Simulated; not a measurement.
Consider Cu in the fcc (Cu type) structure (space group Fm-3m, No. 225; a = 3.564 Å; relaxed with 0.1 eV smearing).

Structures relaxed with the program, PBEsol, PAW, cutoff 420 eV, without spin-orbit coupling.

Base:

Simulated powder pattern, Cu Kα1, λ = 1.54056 Å (kinematic, ideal powder, no thermal factors, no anomalous dispersion; the 8 strongest lines at most, above 2 %, up to 2θ = 90°):

```
2θ (°)  I/Imax (%)    hkl
------  ----------  -----
43.97          100  (111)
51.23           47  (200)
75.37           26  (220)
```

The change: every lattice vector is stretched by 2.50 %, atoms relaxed at fixed cell.

Problem. Where do the lines fall after the change?

Solution. 
Simulated powder pattern, Cu Kα1, λ = 1.54056 Å (kinematic, ideal powder, no thermal factors, no anomalous dispersion; the 8 strongest lines at most, above 2 %, up to 2θ = 90°):

| 2θ (°) | I/Imax (%) | hkl |
|---|---|---|
| 42.84 | 100 | (111) |
| 49.89 | 47 | (200) |
| 73.23 | 27 | (220) |
| 88.75 | 31 | (311) |

The indices refer to the base's conventional cell; one index is shown for lines that coincide.

The cells carry an imposed strain or load. Whether these cells are dynamically stable was not tested. The final runs are not spin-polarised.
